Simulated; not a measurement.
We look at the energy of configuration A over configuration B. The value is E(A) − E(B).

Cell A: a supercell of 72 sites of SiC (4H, P6₃mc) with one empty Si site amid 4 C; spin state with PBE: net moment 0.2 μB a cell, k-point mesh 3×3×2.
```yaml
crystal:
  lattice:
    - [9.28236, 0.00000, 0.00000]
    - [-4.64118, 8.03876, 0.00000]
    - [0.00000, 0.00000, 10.12934]
  atoms:
    - { symbol: Si, position: [0.22332, 0.11166, 0.93786] }
    - { symbol: Si, position: [0.11195, 0.22390, 0.43850] }
    - { symbol: Si, position: [0.00000, 0.00000, 0.18844] }
    - { symbol: C, position: [0.24663, 0.12332, 0.75519] }
    - { symbol: C, position: [0.11152, 0.22305, 0.24898] }
    - { symbol: C, position: [0.00000, 0.00000, 0.48107] }
    - { symbol: C, position: [0.00000, 0.00000, 0.99881] }
    - { symbol: Si, position: [0.22211, 0.44421, 0.93854] }
    - { symbol: Si, position: [0.11155, 0.55578, 0.43760] }
    - { symbol: Si, position: [0.00223, 0.33323, 0.68629] }
    - { symbol: Si, position: [0.00015, 0.33388, 0.18828] }
    - { symbol: C, position: [0.22247, 0.44493, 0.75020] }
    - { symbol: C, position: [0.11147, 0.55574, 0.25024] }
    - { symbol: C, position: [0.00029, 0.33400, 0.49991] }
    - { symbol: C, position: [0.00045, 0.33392, 0.00151] }
    - { symbol: Si, position: [0.22211, 0.77789, 0.93854] }
    - { symbol: Si, position: [0.11195, 0.88805, 0.43850] }
    - { symbol: Si, position: [0.00223, 0.66899, 0.68629] }
    - { symbol: Si, position: [0.00015, 0.66627, 0.18828] }
    - { symbol: C, position: [0.22247, 0.77753, 0.75020] }
    - { symbol: C, position: [0.11152, 0.88848, 0.24898] }
    - { symbol: C, position: [0.00029, 0.66629, 0.49991] }
    - { symbol: C, position: [0.00045, 0.66653, 0.00151] }
    - { symbol: Si, position: [0.55551, 0.11102, 0.93826] }
    - { symbol: Si, position: [0.44446, 0.22223, 0.43802] }
    - { symbol: Si, position: [0.33101, 0.99777, 0.68629] }
    - { symbol: Si, position: [0.33373, 0.99985, 0.18828] }
    - { symbol: C, position: [0.55559, 0.11117, 0.75015] }
    - { symbol: C, position: [0.44445, 0.22222, 0.25010] }
    - { symbol: C, position: [0.33371, 0.99971, 0.49991] }
    - { symbol: C, position: [0.33347, 0.99955, 0.00151] }
    - { symbol: Si, position: [0.55551, 0.44449, 0.93826] }
    - { symbol: Si, position: [0.44422, 0.55578, 0.43760] }
    - { symbol: Si, position: [0.33101, 0.33323, 0.68629] }
    - { symbol: Si, position: [0.33373, 0.33388, 0.18828] }
    - { symbol: C, position: [0.55559, 0.44441, 0.75015] }
    - { symbol: C, position: [0.44426, 0.55574, 0.25024] }
    - { symbol: C, position: [0.33371, 0.33400, 0.49991] }
    - { symbol: C, position: [0.33347, 0.33392, 0.00151] }
    - { symbol: Si, position: [0.55579, 0.77789, 0.93854] }
    - { symbol: Si, position: [0.44422, 0.88845, 0.43760] }
    - { symbol: Si, position: [0.33333, 0.66667, 0.68816] }
    - { symbol: Si, position: [0.33333, 0.66667, 0.18779] }
    - { symbol: C, position: [0.55507, 0.77753, 0.75020] }
    - { symbol: C, position: [0.44426, 0.88853, 0.25024] }
    - { symbol: C, position: [0.33333, 0.66667, 0.50078] }
    - { symbol: C, position: [0.33333, 0.66667, 0.00051] }
    - { symbol: Si, position: [0.88834, 0.11166, 0.93786] }
    - { symbol: Si, position: [0.77777, 0.22223, 0.43802] }
    - { symbol: Si, position: [0.66677, 0.99777, 0.68629] }
    - { symbol: Si, position: [0.66612, 0.99985, 0.18828] }
    - { symbol: C, position: [0.87668, 0.12332, 0.75519] }
    - { symbol: C, position: [0.77778, 0.22222, 0.25010] }
    - { symbol: C, position: [0.66600, 0.99971, 0.49991] }
    - { symbol: C, position: [0.66608, 0.99955, 0.00151] }
    - { symbol: Si, position: [0.88898, 0.44449, 0.93826] }
    - { symbol: Si, position: [0.77777, 0.55554, 0.43802] }
    - { symbol: Si, position: [0.66667, 0.33333, 0.68802] }
    - { symbol: Si, position: [0.66667, 0.33333, 0.18809] }
    - { symbol: C, position: [0.88883, 0.44441, 0.75015] }
    - { symbol: C, position: [0.77778, 0.55555, 0.25010] }
    - { symbol: C, position: [0.66667, 0.33333, 0.50071] }
    - { symbol: C, position: [0.66667, 0.33333, 0.00067] }
    - { symbol: Si, position: [0.88834, 0.77668, 0.93786] }
    - { symbol: Si, position: [0.77610, 0.88805, 0.43850] }
    - { symbol: Si, position: [0.66677, 0.66899, 0.68629] }
    - { symbol: Si, position: [0.66612, 0.66627, 0.18828] }
    - { symbol: C, position: [0.87668, 0.75337, 0.75519] }
    - { symbol: C, position: [0.77695, 0.88848, 0.24898] }
    - { symbol: C, position: [0.66600, 0.66629, 0.49991] }
    - { symbol: C, position: [0.66608, 0.66653, 0.00151] }
```

Cell B: a supercell of 72 sites of SiC (4H, P6₃mc) with one empty Si site amid 4 C; spin state with PBE: net moment 0.2 μB a cell, k-point mesh 3×3×2.
```xyz
71
Lattice="9.2824 0.0000 0.0000 -4.6412 8.0388 0.0000 0.0000 0.0000 10.1293" Properties=species:S:1:pos:R:3 pbc="T T T"
Si     0.0007     1.7860     4.4391
Si    -0.0116    -0.0067     6.9848
Si     0.0050     0.0029     1.9063
C      1.5471     0.8932     7.4118
C     -0.0004     1.7866     2.5319
C     -0.0047    -0.0027     5.0667
C     -0.1624    -0.0938     0.0604
Si    -0.0082     3.5546     9.4854
Si    -1.5463     4.4664     4.4337
Si    -1.5481     2.6802     6.9613
Si    -1.5457     2.6788     1.9012
C     -0.0056     3.5752     7.5917
C     -1.5467     4.4662     2.5285
C     -1.5478     2.6800     5.0659
C     -1.5512     2.6820     0.0029
Si    -1.5669     6.2543     9.4854
Si    -3.0941     7.1463     4.4391
Si    -3.0941     5.3580     6.9613
Si    -3.0941     5.3607     1.9012
C     -1.5477     6.2463     7.5917
C     -3.0941     7.1452     2.5319
C     -3.0941     5.3583     5.0659
C     -3.0941     5.3544     0.0029
Si     4.6295     0.9094     9.4854
Si     3.0935     1.7860     4.4391
Si     3.1057    -0.0067     6.9848
Si     3.0892     0.0029     1.9063
C      4.6461     0.8968     7.5917
C      3.0945     1.7866     2.5319
C      3.0988    -0.0027     5.0667
C      3.2566    -0.0938     0.0604
Si     3.1024     3.5546     9.4854
Si     1.5471     4.4743     4.4431
Si     1.5471     2.6930     6.9848
Si     1.5471     2.6739     1.9063
C      3.0997     3.5752     7.5917
C      1.5471     4.4768     2.5459
C      1.5471     2.6850     5.0667
C      1.5471     2.8672     0.0604
Si     1.5471     6.2524     9.4979
Si     0.0072     7.1414     4.4431
Si    -0.0009     5.3587     6.9713
Si     0.0016     5.3601     1.9048
C      1.5471     6.2524     7.5950
C      0.0093     7.1402     2.5459
C     -0.0019     5.3580     5.0769
C      0.0017     5.3602     0.0059
Si     7.7469     0.9094     9.4854
Si     6.1882     1.7856     4.4337
Si     6.1882     0.0010     6.9713
Si     6.1882    -0.0019     1.9048
C      7.7304     0.8968     7.5917
C      6.1882     1.7860     2.5285
C      6.1882     0.0022     5.0769
C      6.1882    -0.0020     0.0059
Si     6.1882     3.5728     9.4957
Si     4.6405     4.4664     4.4337
Si     4.6422     2.6802     6.9613
Si     4.6398     2.6788     1.9012
C      6.1882     3.5728     7.5908
C      4.6409     4.4662     2.5285
C      4.6419     2.6800     5.0659
C      4.6453     2.6820     0.0029
Si     4.6611     6.2543     9.4854
Si     3.0869     7.1414     4.4431
Si     3.0950     5.3587     6.9713
Si     3.0925     5.3601     1.9048
C      4.6419     6.2463     7.5917
C      3.0848     7.1402     2.5459
C      3.0961     5.3580     5.0769
C      3.0924     5.3602     0.0059
```

Computed with an electronic-structure code (plane waves, PAW), the program's default PAW set, cutoff 420 eV. The structures are at rest with PBE, within the held lattices; other levels are single points on them. HSE06 runs on coarser k-point meshes, mended by the PBE difference between the two meshes. Some cells are metallic or hold partly filled levels, where a hybrid on a coarse mesh is less sure. Neutral cells; Fermi-Dirac smearing of at most 0.05 eV in the solids, energies taken to zero width. The lattices are those relaxed with PBE, so at other levels the solids can be strained, which adds to the spread. Larger cells are relaxed from a start prepared with the learned potential CHGNet, on a coarser mesh till forces fall under 0.03 eV/Å, which some starts already meet. A dispersion term (D3(BJ), or D4 for r2SCAN) was computed beside these levels and is taken off wherever the name lacks it. Nuclei at rest; no vibrational terms. Cells are local rest points, mostly with their start's symmetry. No search over spin orders was made beyond those shown. No correction for cell size. The state moves with the level: A has a net moment of 0.5 μB with HSE06 and 0.2 μB with PBE; B has a net moment of 0.5 μB with HSE06 and 0.2 μB with PBE.

Question: What is the computed value (PBE)?

Answer: 0.05 eV for A less B, too close to call.

Question: What do the other levels give, and how wide is the spread?

Answer: 
```csv
Level,value (eV),less PBE
HSE06,0.06,0.01
```

The levels shown span only 0.01 eV, too little to tell them apart.

The program is a quantum-chemistry and plane-wave code.
